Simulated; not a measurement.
Starting geometry of a relaxation of a model of amorphous Si24O51In2, as a machine-learned potential (CHGNet) left it. It is a model cell: composition and starting density were chosen by hand, and all elements were melted together.

```
CELL_PARAMETERS angstrom
     10.49814     0.00000     0.00000
      0.00000    10.49814     0.00000
      0.00000     0.00000    10.49814
ATOMIC_POSITIONS crystal
  Si 0.18373 0.09102 0.00318
  Si 0.55085 0.42668 0.25246
  Si 0.85021 0.19944 0.67012
  Si 0.40483 0.74866 0.73125
  Si 0.80893 0.92646 0.64849
  Si 0.06966 0.81007 0.01597
  Si 0.33871 0.22563 0.78927
  Si 0.44772 0.12301 0.41792
  Si 0.41836 0.18955 0.16235
  Si 0.22553 0.72450 0.50467
  Si 0.58006 0.22679 0.90440
  Si 0.34942 0.72267 0.01844
  Si 0.87906 0.68849 0.80023
  Si 0.00033 0.26360 0.13722
  Si 0.55868 0.87153 0.51508
  Si 0.71881 0.43008 0.76974
  Si 0.10723 0.55533 0.68777
  Si 0.65124 0.32321 0.51042
  Si 0.11369 0.27534 0.62744
  Si 0.85915 0.81348 0.22116
  Si 0.44663 0.71037 0.29646
  Si 0.14832 0.18786 0.37598
  Si 0.00768 0.92248 0.44533
  Si 0.33707 0.52225 0.84847
  O  0.19622 0.72584 0.04232
  O  0.79699 0.81040 0.75141
  O  0.42584 0.33188 0.23125
  O  0.49255 0.20988 0.03055
  O  0.64475 0.42452 0.12988
  O  0.12669 0.94911 0.97520
  O  0.70505 0.91430 0.53451
  O  0.49404 0.56640 0.27869
  O  0.05890 0.18211 0.01740
  O  0.11269 0.25630 0.24361
  O  0.11473 0.81234 0.44688
  O  0.52569 0.80378 0.65214
  O  0.42008 0.76864 0.15138
  O  0.65087 0.42939 0.62693
  O  0.55072 0.78855 0.38278
  O  0.07576 0.40569 0.69879
  O  0.00339 0.17357 0.66575
  O  0.88873 0.88667 0.35466
  O  0.32018 0.70549 0.38506
  O  0.96629 0.73796 0.92115
  O  0.52585 0.23016 0.49963
  O  0.48809 0.18183 0.78364
  O  0.28618 0.11268 0.12319
  O  0.64868 0.39594 0.37350
  O  0.99622 0.82915 0.14859
  O  0.19568 0.58140 0.81338
  O  0.17480 0.58430 0.55064
  O  0.10619 0.29825 0.47585
  O  0.70101 0.13680 0.93218
  O  0.25916 0.22767 0.65646
  O  0.83006 0.32114 0.76463
  O  0.28444 0.78647 0.63721
  O  0.46124 0.99104 0.49610
  O  0.78177 0.23889 0.53265
  O  0.82341 0.66582 0.24354
  O  0.38027 0.57184 0.98967
  O  0.07122 0.05571 0.39886
  O  0.95184 0.92546 0.58972
  O  0.77922 0.56673 0.82010
  O  0.97459 0.41041 0.09355
  O  0.33528 0.36987 0.84744
  O  0.38774 0.79816 0.88181
  O  0.61664 0.37661 0.87354
  O  0.42723 0.59304 0.74118
  O  0.78765 0.06491 0.71483
  O  0.26160 0.12602 0.87636
  O  0.97904 0.64111 0.69198
  O  0.74629 0.88996 0.14542
  O  0.49861 0.10212 0.26784
  O  0.86917 0.19932 0.19225
  O  0.29914 0.15876 0.39613
  In 0.81813 0.50080 0.15098
  In 0.75677 0.07401 0.10231
```

Level of theory: PBE, scalar-relativistic without spin-orbit coupling (plane waves to 420 eV, PAW). Sampling: the zone centre alone; Fermi-Dirac width 0.02 eV; no spin polarisation. The cell may change its shape at fixed volume.

Bonds are counted up to Si-Si 2.60 Å, Si-O 1.90 Å, Si-In 2.78 Å, O-O 1.58 Å, O-In 2.50 Å, In-In 3.12 Å. Two cations that share two anions don't count as bonded, nor two that share one unless they lie closer than Si-Si 2.38 Å, Si-In 2.71 Å, In-In 3.04 Å.

**Question.** What does the relaxation do?

**Answer.** The energy falls by 34 meV/atom in 27 steps, and the largest force component goes from 0.35 to 0.029 eV/Å. Self-consistency was reached. Stress components of up to 0.6 GPa stay. Mean coordination at one set of cut-offs (metal atoms count anions alone where O, N, F or Cl are present): Si 4.00 to 4.00, O 2.00 to 2.02, In 3.00 to 3.50.

**Question.** How do the atoms move (Å, apart from the cell's own change and a common shift)?

**Answer.** 
| atom | dx | dy | dz |
|---|---|---|---|
| In77 | 0.49 | -0.68 | -1.28 |
| O72 | 0.59 | -0.54 | -0.83 |
| O74 | 0.14 | -0.52 | -0.97 |
| O40 | -0.56 | 0.23 | -0.81 |
| O54 | -0.23 | 0.95 | 0.05 |
| O25 | 0.39 | 0.88 | -0.09 |
| O53 | -0.56 | -0.42 | -0.51 |
| O59 | 0.52 | -0.35 | -0.43 |
| O69 | 0.63 | -0.18 | 0.37 |
| O29 | -0.35 | 0.63 | 0.24 |
| O67 | 0.56 | -0.27 | 0.39 |
| O33 | 0.13 | 0.44 | -0.53 |
| O46 | -0.33 | 0.58 | 0.13 |
| O60 | -0.50 | 0.26 | 0.32 |
| Si20 | 0.39 | -0.33 | -0.35 |
| O65 | -0.17 | 0.10 | 0.57 |
| O30 | -0.48 | 0.36 | -0.07 |
| O32 | -0.33 | -0.13 | 0.48 |
| O39 | 0.01 | -0.20 | 0.54 |
| Si19 | -0.20 | 0.33 | -0.36 |
| O34 | 0.01 | -0.38 | -0.35 |
| Si7 | -0.27 | 0.42 | 0.11 |
| O66 | 0.43 | 0.07 | 0.25 |
| Si14 | -0.03 | -0.14 | -0.47 |
| O35 | 0.18 | 0.44 | 0.10 |
| Si16 | 0.32 | -0.26 | 0.25 |
| O42 | 0.05 | -0.43 | -0.22 |
| O68 | -0.14 | 0.03 | 0.45 |
| O51 | -0.29 | 0.35 | -0.14 |
| O49 | 0.45 | -0.07 | 0.10 |
| O28 | 0.36 | -0.14 | 0.24 |
| In76 | -0.20 | -0.29 | -0.29 |
| O70 | -0.24 | 0.11 | -0.36 |
| O36 | 0.20 | 0.00 | 0.41 |
| O61 | -0.44 | 0.07 | -0.06 |
| Si1 | -0.14 | 0.27 | -0.32 |
| O58 | -0.24 | -0.20 | 0.30 |
| O63 | 0.33 | -0.19 | 0.21 |
| O55 | 0.27 | -0.18 | 0.27 |
| O44 | 0.40 | -0.12 | 0.02 |
| Si17 | -0.28 | 0.11 | -0.28 |
| O75 | -0.25 | -0.27 | 0.18 |
| O31 | -0.07 | 0.29 | 0.28 |
| O37 | 0.24 | -0.02 | 0.32 |
| Si24 | -0.28 | 0.07 | 0.29 |
| O52 | -0.03 | -0.03 | -0.40 |
| Si21 | -0.07 | -0.10 | 0.36 |
| O73 | -0.31 | 0.00 | 0.22 |
| O38 | 0.07 | -0.25 | 0.27 |
| O50 | -0.22 | -0.26 | -0.15 |
| O47 | 0.04 | 0.15 | -0.33 |
| Si4 | 0.20 | 0.01 | 0.29 |
| Si15 | -0.01 | 0.01 | 0.35 |
| Si12 | 0.15 | 0.24 | 0.19 |
| O45 | -0.21 | -0.11 | 0.23 |
| Si8 | -0.24 | -0.15 | 0.16 |
| Si6 | 0.19 | 0.25 | 0.05 |
| Si18 | -0.13 | -0.16 | 0.21 |
| O64 | -0.23 | -0.16 | -0.03 |
| Si2 | -0.16 | 0.16 | 0.17 |
| Si5 | 0.24 | -0.04 | 0.10 |
| Si3 | 0.17 | -0.04 | 0.19 |
| O41 | 0.05 | 0.18 | -0.17 |
| O56 | 0.21 | 0.01 | 0.14 |
| Si22 | -0.15 | -0.14 | -0.14 |
| O48 | -0.12 | -0.10 | 0.19 |
| O57 | -0.08 | -0.19 | 0.13 |
| Si10 | 0.03 | 0.24 | 0.02 |
| Si13 | 0.21 | -0.10 | 0.03 |
| O26 | 0.19 | -0.12 | 0.05 |
| O71 | -0.15 | 0.07 | -0.11 |
| O43 | -0.09 | 0.15 | 0.08 |
| Si11 | -0.04 | -0.11 | 0.11 |
| O27 | -0.02 | 0.00 | -0.15 |
| O62 | -0.02 | -0.08 | -0.08 |
| Si23 | -0.08 | -0.05 | -0.06 |
| Si9 | 0.07 | 0.02 | -0.04 |
